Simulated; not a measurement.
## KNbO3 with two functionals, K vacancy

Consider a 15-atom supercell of KNbO3 in the cubic perovskite structure (space group Pm-3m, No. 221; a = 4.0264 Å) at its relaxed geometry.

(Cell as relaxed with PBE.)

Levels (PAW): PBE (420 eV, scalar-relativistic without spin-orbit coupling); r2SCAN (500 eV, without spin-orbit coupling).

Each level relaxes its own structure.

One thing is altered: one K atom is removed, atoms relaxed at fixed cell, starting from a slightly rattled geometry.

| quantity | PBE | r2SCAN |
|---|---|---|
| pressure | -0.1 GPa | -0.7 GPa |
| largest displacement of a host atom from its site in the perfect cell | 0.19 Å | 0.16 Å |

PBE's pressure lies 0.6 GPa above r2SCAN's. Neither level is exact; r2SCAN is the comparison here, not a measurement.

In so small a cell the defect repeats every few ångströms: this is an ordered compound, not a dilute defect. A case with no gap was solved on a k-mesh chosen for an insulator, which is coarse for it. No Hubbard U is applied, and correlation can decide whether such a compound is a metal. The perfect cell was held cubic, while the vacancy cell was free to distort and ended polar (space group Cm). Cubic KNbO3 is itself unstable to such a polar distortion, so the displacements and pressures aren't the vacancy's effect alone. This is not the structure that KNbO3 has at room temperature and ambient pressure.
